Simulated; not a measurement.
Starting geometry of a relaxation of a model of amorphous B₂₄O₃₆, as a machine-learned potential (CHGNet) left it. It is a model cell: composition and starting density were chosen by hand, and all elements were melted together.

```
B2O3
1.0
    9.00301     0.00000     0.00000
    0.00000     9.00301     0.00000
    0.00000     0.00000     9.00301
B O
24 36
Direct
  0.27022   0.94560   0.35755
  0.83349   0.46031   0.73602
  0.25864   0.90685   0.95542
  0.04038   0.79609   0.61676
  0.28352   0.71033   0.50212
  0.92460   0.32729   0.34038
  0.69912   0.72727   0.29072
  0.95189   0.58655   0.28982
  0.29046   0.16368   0.20737
  0.20907   0.15149   0.81652
  0.63184   0.62578   0.84923
  0.80617   0.85406   0.50539
  0.60275   0.32608   0.65495
  0.86268   0.94097   0.74798
  0.07931   0.12985   0.36120
  0.44519   0.09770   0.66364
  0.10968   0.39167   0.74555
  0.51260   0.31260   0.14162
  0.86109   0.97074   0.02057
  0.36603   0.48775   0.63633
  0.76246   0.20143   0.15067
  0.56120   0.58083   0.12030
  0.47569   0.84561   0.77590
  0.05250   0.77754   0.11030
  0.99723   0.45845   0.36256
  0.31292   0.15962   0.70595
  0.82066   0.31738   0.22972
  0.55366   0.57582   0.96867
  0.00010   0.87166   0.74403
  0.75372   0.34691   0.67146
  0.61963   0.21241   0.09919
  0.09715   0.25550   0.81642
  0.92083   0.83588   0.06044
  0.77059   0.57052   0.81857
  0.05803   0.66440   0.21299
  0.24657   0.45297   0.72075
  0.36733   0.26815   0.13152
  0.81201   0.00041   0.87872
  0.36302   0.58115   0.51493
  0.58376   0.71442   0.19235
  0.58408   0.74001   0.76059
  0.32052   0.80728   0.39079
  0.50603   0.44026   0.67873
  0.18061   0.74300   0.60950
  0.53832   0.45213   0.19750
  0.38479   0.84545   0.89711
  0.20658   0.04799   0.92838
  0.13828   0.00017   0.41858
  0.18827   0.82155   0.05905
  0.96112   0.20069   0.42352
  0.35310   0.03447   0.26312
  0.93604   0.76991   0.50687
  0.46550   0.94768   0.66371
  0.14412   0.19561   0.23874
  0.84468   0.07517   0.12950
  0.80486   0.61893   0.28570
  0.70485   0.84151   0.39250
  0.98473   0.47065   0.71514
  0.55716   0.18656   0.61398
  0.78074   0.95183   0.61993
```

Method: PBE, scalar-relativistic without spin-orbit coupling (plane waves to 420 eV, PAW). Sampling: the zone centre alone; Fermi-Dirac width 0.02 eV; no spin polarisation. The cell is held.

Cut-offs for bonds: B-B 1.97 Å, B-O 1.62 Å, O-O 1.58 Å. Two cations that share two anions don't count as bonded, nor two that share one unless they lie closer than B-B 1.80 Å.

What does the relaxation do?

The energy falls by 5 meV/atom in 11 steps, and the largest force component goes from 0.26 to 0.011 eV/Å. Self-consistency was reached. Stress components of up to 1.9 GPa stay. Mean coordination at one set of cut-offs (metal atoms count anions alone where O, N, F or Cl are present): B 3.00 to 3.00, O 2.00 to 2.00.

Which 6 atoms move most, and how (Å, apart from the cell's own change and a common shift)?


| atom | dx | dy | dz |
|---|---|---|---|
| O26 | 0.33 | 0.17 | 0.76 |
| O36 | -0.16 | -0.16 | -0.37 |
| O41 | -0.32 | 0.07 | -0.26 |
| O34 | -0.12 | 0.28 | -0.26 |
| O27 | -0.08 | -0.22 | 0.32 |
| B10 | 0.04 | 0.06 | 0.34 |
